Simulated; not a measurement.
Step 2 of the relaxation of Tl on the Li site in rock-salt LiF, charge 0: positions (Å) and forces (eV/Å). The numbers are results of PBE, PAW (plane waves to 420 eV), not measurements. 2×2×2 shifted k-points, no spin polarisation. The relaxation began from the geometry relaxed at the charge before, with small random moves.

```
64
Lattice="8.1365 0.0000 0.0000 0.0000 8.1365 0.0000 0.0000 0.0000 8.1365" Properties=species:S:1:pos:R:3:forces:R:3 pbc="T T T"
Tl     0.0176     0.0123    -0.0126    0.0235   -0.1018    0.0748
Li     0.0147     2.1194     2.1703   -0.0213   -0.0771   -0.2259
Li     2.1478     0.0122     2.1610   -0.1526   -0.0190   -0.2225
Li     2.1431     2.1575     0.0023   -0.1297   -0.2245    0.0140
F      0.0003     0.0077     2.3534   -0.0072   -0.0419    0.3292
F     -0.0028     2.3435    -0.0148    0.0105    0.6164   -0.0127
F      2.3686     0.0054    -0.0240    0.3445   -0.0122    0.0287
F      2.0214     2.0391     2.0315    0.1416    0.0219    0.0763
Li     0.0078    -0.0033     4.0645    0.0168   -0.0058    0.1195
Li     0.0267     2.1634     6.0026   -0.0793   -0.2088    0.1478
Li     2.1335     0.0108     6.0039   -0.0867   -0.0740    0.1553
Li     2.0637     2.0529     4.0847   -0.0581   -0.0375   -0.0462
F     -0.0039    -0.0215     5.7868    0.0053    0.0115   -0.5075
F      0.0080     2.0893     4.0720    0.0138    0.1521    0.0728
F      2.0987     0.0048     4.0684    0.1445    0.0095    0.0346
F      2.0215     2.0311     6.0946    0.1364    0.0791   -0.0231
Li     0.0117     4.0720     0.0033   -0.0234   -0.0498    0.0421
Li    -0.0118     6.0123     2.1394    0.0658    0.0716   -0.1641
Li     2.0603     4.0711     2.0540   -0.0780   -0.0177   -0.0226
Li     2.1413     5.9868     0.0307   -0.1220    0.2033   -0.0779
F      0.0114     4.0633     2.0924    0.0063    0.0288    0.1643
F      0.0146     5.7942     0.0274    0.0015   -0.4746   -0.0021
F      2.0953     4.0647    -0.0021    0.1588    0.0256    0.0026
F      2.0644     6.0927     2.0418   -0.0322   -0.0007    0.0486
Li     0.0084     4.0628     4.0682   -0.0043    0.0356   -0.0280
Li     0.0080     5.9843     6.0105    0.0006    0.2217    0.1024
Li     2.0577     4.0694     6.0897   -0.0141    0.0486    0.0319
Li     2.0568     6.0835     4.0731   -0.0402    0.0393    0.0165
F      0.0066     4.0743     6.0553    0.0122    0.0074   -0.1787
F      0.0091     6.0460     4.0594   -0.0315   -0.1690    0.0265
F      2.0574     4.0630     4.0761    0.0434   -0.0044   -0.0086
F      2.0353     6.1016     6.0874    0.0713   -0.0701    0.0184
Li     4.0808     0.0002     0.0080    0.0278   -0.0043   -0.0064
Li     4.0797     2.0506     2.0486    0.0047   -0.0504   -0.0528
Li     6.0248    -0.0092     2.1484    0.0805    0.0513   -0.2052
Li     6.0315     2.1344     0.0241    0.0803   -0.1328   -0.0413
F      4.0683     0.0014     2.0923    0.0536    0.0221    0.1940
F      4.0743     2.0940     0.0060    0.0209    0.1814   -0.0107
F      5.7991     0.0178     0.0289   -0.3741   -0.0182    0.0142
F      6.1296     2.0528     2.0360   -0.1350   -0.0232    0.1022
Li     4.0743    -0.0024     4.0753    0.0012   -0.0065   -0.0166
Li     4.0796     2.0465     6.0879    0.0228   -0.0385    0.0805
Li     6.0060     0.0060     5.9773    0.1904   -0.0169    0.2301
Li     6.0973     2.0469     4.0810    0.0484   -0.0120   -0.0283
F      4.0903    -0.0008     6.0481   -0.0587    0.0333   -0.1855
F      4.0757     2.0478     4.0707   -0.0027    0.0379   -0.0041
F      6.0573    -0.0002     4.0673   -0.1842   -0.0185   -0.0461
F      6.1171     2.0330     6.0906   -0.0773    0.0584   -0.0168
Li     4.0828     4.0719     0.0032    0.0113   -0.0137   -0.0139
Li     4.0696     6.0875     2.0547    0.0070    0.0470   -0.0460
Li     6.0907     4.0695     2.0564    0.0810   -0.0333   -0.0490
Li     6.0155     6.0012     0.0373    0.1124    0.1412   -0.1021
F      4.0770     4.0662     2.0558   -0.0101   -0.0159    0.0366
F      4.0763     6.0428     0.0064    0.0020   -0.1455    0.0040
F      6.0565     4.0689     0.0015   -0.1517    0.0012    0.0032
F      6.1054     6.0925     2.0195   -0.0366    0.0013    0.1681
Li     4.0745     4.0643     4.0693    0.0120    0.0206    0.0180
Li     4.0931     6.0897     6.0911   -0.0497    0.0410    0.0676
Li     6.0937     4.0621     6.0951    0.0290    0.0187    0.0505
Li     6.0950     6.0864     4.0737    0.0421    0.0156    0.0230
F      4.0770     4.0674     6.0934   -0.0137   -0.0285   -0.0606
F      4.0785     6.0898     4.0739    0.0271   -0.0471   -0.0172
F      6.1004     4.0705     4.0732   -0.0620    0.0119    0.0050
F      6.1062     6.1042     6.1154   -0.0165   -0.0609   -0.0822
```

The cell's energy here lies 0.11 eV above the relaxed end, reached after 4 steps.
